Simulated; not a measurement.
Input and output of a self-consistent single point for a (001) slab of Ni (cut from a parent of space group no. 225; 6 atoms in the cell) (unnamed code).

Method of the run: PBE, norm-conserving files (source: dft) (plane waves; the unnamed code).

```
CELL_PARAMETERS angstrom
      2.43961     0.00000     0.00000
     -2.43961     2.43961     0.00000
      0.00000     0.00000    20.68780
ATOMIC_POSITIONS crystal
  Ni 0.00000 0.00000 0.37401
  Ni 0.00000 0.50000 0.29003
  Ni 0.00000 0.00000 0.54200
  Ni 0.00000 0.50000 0.45800
  Ni 0.00000 0.00000 0.70997
  Ni 0.00000 0.50000 0.62599
```
Moments meant for the start (each program seeds them in its own way; μB, in the order of the atoms Ni Ni Ni Ni Ni Ni): 2.0 2.0 2.0 2.0 2.0 2.0.

Reference input (self-consistent single point, DFT, PBE, plane waves, PAW files): kpoints.mp_grid.grid = 11 11 1; hamiltonian.xc = pbe; hamiltonian.pseudopotentials = {kind: paw} (an earlier, softer set of the program's PAW files); magnetization.spin_polarized = true; scf.occupations.method = gaussian; scf.occupations.width = 0.05 eV. This run's input differs from it in these lines:

```diff
@@ -16,3 +16,3 @@
   xc: pbe
-  pseudopotentials: { paw: { folder: ./paw }, kind: paw }
+  pseudopotentials: { kind: nc, source: dft }
 magnetization:
```

Output (repeated stretches shortened):

```
SCF iter   1: F=—  HF=-27815.092669 eV  |F-HF|=—  |Δ(HF+E_count)|=         —  Δρ=1.22e-1 (↑8.89e-2 ↓1.22e-1)  dr2=3.63e1  dr2_m=1.17e1  M=5.453 μB ∫|m|=5.851 μB  β_m=0.30  ethr=3.10e-3  ⟨swp⟩=10.5  Hψ=16499  notcnv=0  defer=54
all-band conjugate gradients solve this SCF's bands
preconditioner: auto → LDOS
spin=Collinear: LDOS preconditioning applied to the charge; magnetization (m = ρ↑ − ρ↓) channel mixes plain (no charge-response kernel on spin).
   [... lines left out ...]
SCF iter  17: F=—  HF=-27815.278563 eV  |F-HF|=—  |Δ(HF+E_count)|=   2.77e-9  Δρ=1.52e-5 (↑3.79e-6 ↓1.52e-5)  dr2=1.17e-6  dr2_m=8.07e-8  M=3.924 μB ∫|m|=4.580 μB  β_m=0.99  ethr=1.76e-10  ⟨swp⟩=1.5  Hψ=2845  notcnv=0
SCF iter  18: F=-27815.278563 eV  HF=-27815.278563 eV  |F-HF|=1.50e-8  |Δ(HF+E_count)|=   3.70e-9  Δρ=4.67e-6 (↑1.60e-6 ↓4.67e-6)  dr2=1.33e-8  dr2_m=6.21e-9  M=3.924 μB ∫|m|=4.580 μB  ethr=9.26e-11  ⟨swp⟩=4.9  Hψ=10575  notcnv=0
SCF 1 converged in 18 iterations: F = -27815.278563 eV  dr2 = 1.33e-8
Magnetization: 3.9242 μB (55.9621 up, 52.0379 down)
Absolute magnetization: 4.5796 μB (∫|ρ↑−ρ↓|)
Spin contamination: 0.0610 ħ² per cell (⟨S²⟩ above its minimum at these occupations)
Per-site moments (μB) at R_I (Å): [(0.6822894917478355, 1.0063387124999998), (0.7636881616898892, 1.0063387124999998), (0.6579812547135941, 1.0063387124999998), (0.6579812547135943, 1.0063387124999998), (0.7636881616898898, 1.0063387124999998), [...]
Free energy (F): -27815.278563 eV
Internal energy: -27815.269386 eV  (E = F + TS)
E sigma→0 (E₀):  -27815.273975 eV
Entropy (-TS):   -0.009177 eV (-1.529 meV/atom)
Fermi energy:    7.447022 eV
--- Forces (eV/Å), atoms counted from 1 ---
  atom   1  Ni     0.00000000     0.00000000    -0.40924820
   [... lines left out ...]
  atom   6  Ni     0.00000000     0.00000000     0.40924820
--- Stress (GPa, compression-positive) ---
        2.500339       0.000000       0.000000
        0.000000       2.500339       0.000000
        0.000000       0.000000       3.073020
  P = ⅓ Tr σ = 2.6912 GPa (26.912 kbar)
  The stress holds the Pulay correction. Without it, at fixed plane waves, as pw.x and ABINIT print it: P = 2.6577 GPa
```

The run converged in 18 iterations.  The full log also holds: “WARN basis.ecutwfc = 1400 eV, the default”.

The starting cell comes from a database of computed structures (which also holds hypothetical and non-ambient phases and stackings), without a prior relaxation at this level. The slab is cut from that crystal, and its faces are unrelaxed. Its lattice was rescaled in the plane by a random factor within 2.5 % of one. The magnetic order is the one reached from the typed start; others were not searched systematically.

These are the values that this program gave, and no reference: magnetic slabs can end in a higher state.

Cost on one core of a shared machine: roughly 4 min.

Keys are those of the unnamed code.
